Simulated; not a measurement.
For antifluorite Li₂Se, PBE-D3(BJ) (plane waves, PAW) gives:

| Item | Result |
|---|---|
| lattice constant a | 5.857 Å |
| enthalpy of formation | -1.316 eV/atom |

Problem. What does r²SCAN (plane waves, PAW) give for the same quantities?

Solution. 
- lattice constant a: 5.985 Å (grows by 2.2 %)
- formation enthalpy: -1.429 eV/atom (moves by -0.113 eV/atom)

For comparison: lattice constant a 6.002 Å (measured, temperature not stated, no zero-point or thermal correction; as tabulated in Syrotyuk et al. (2015), arXiv:1510.06546); formation enthalpy -1.45 eV/atom (measured, 298 K, no zero-point or thermal correction; as tabulated in Zhang et al. (2018), doi:10.1038/s41524-018-0065-z).

Changes are worked out from the printed values.

Unless a cell is named, each level is at its own relaxed cell (PBE-D3(BJ) 16.74, r²SCAN 17.87 Å³/atom).

The program's density-functional and Hartree–Fock values are scalar-relativistic unless marked +SOC, with PAW data made under PBE.
